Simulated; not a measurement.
```
CELL_PARAMETERS angstrom
     -5.97356     5.98327     5.96485
      5.97265    -5.98258     5.96325
      5.97300     5.98202    -5.96416
ATOMIC_POSITIONS crystal
  Cd 0.00043 0.24626 0.75510
  Mg 0.00581 0.50960 0.49869
  Zn 0.00623 0.75173 0.25391
  Zn 0.24976 0.99515 0.74863
  Zn 0.00289 0.00248 0.00106
  Cd 0.24922 0.24352 0.49611
  Zn 0.24764 0.50532 0.24894
  Mg 0.49889 0.75409 0.74587
  Mg 0.24797 0.75307 0.00424
  Zn 0.49100 0.99024 0.49781
  Cd 0.49368 0.24760 0.24514
  Cd 0.75351 0.50460 0.75607
  Mg 0.50052 0.49794 0.00263
  Mg 0.75133 0.75305 0.50126
  Cd 0.74925 0.99483 0.24621
  Mg 0.75183 0.24943 0.99799
  Se 0.25604 0.50793 0.01277
  Se 0.25276 0.75789 0.75541
  Se 0.24843 0.98635 0.50161
  Se 0.49308 0.23919 0.98381
  Se 0.23614 0.25473 0.23778
  Se 0.49735 0.50771 0.75573
  Se 0.49291 0.74664 0.49042
  Se 0.75770 0.99959 0.99172
  Se 0.49507 0.99537 0.25990
  Se 0.73291 0.23354 0.73829
  Se 0.75508 0.50536 0.49909
  Se 0.00749 0.76740 0.01809
  Se 0.76091 0.74226 0.25130
  Se 0.00924 0.99190 0.75743
  Se 0.99966 0.25867 0.50176
  Se 0.00524 0.50653 0.24523
```

The mixing enthalpy is taken against the end members in the zinc blende type (which need not be the stable form of CdSe and MgSe), relaxed in the same cell and mesh.

These are PBE (plane waves to 420 eV, PAW) values and carry that method's errors. No spin–orbit coupling; PBE gaps are too small against experiment. Its k-point mesh 3×3×3, Fermi–Dirac width 0.01 eV.

### Question
The alloy cell above is the relaxed one. Work out from it the composition, order, volume and bond lengths, and give the mixing enthalpy and gap that the calculation finds.

### Answer
A 32-atom cell of (Zn,Cd,Mg)Se started in the zinc blende structure, site fractions Zn 0.312, Cd 0.312, Mg 0.375, short-range order -0.08 among the nearest mixed sites of the first mixed sublattice (0 is random, a negative value favours unlike neighbours), space group P1 at the end.
The volume per atom is 26.64 Å³. The Mg–Se bonds (within 1.22 times the sum of covalent radii) comes out as 2.592 Å on average, from 2.568 to 2.616 (24) and the Cd–Se bonds (within 1.22 times the sum of covalent radii) is 2.671 Å on average, from 2.657 to 2.687 (20). The Se–Zn bonds (within 1.22 times the sum of covalent radii) comes out as 2.503 Å on average, from 2.482 to 2.522 (20) and the mixing enthalpy per site of the mixed sublattice is 20 meV. The departure of the mean lattice parameter from Vegard's line is under 0.15 %, inside the noise of the relaxations and the PBE gap over the mesh and listed points off it is 1.34 eV.
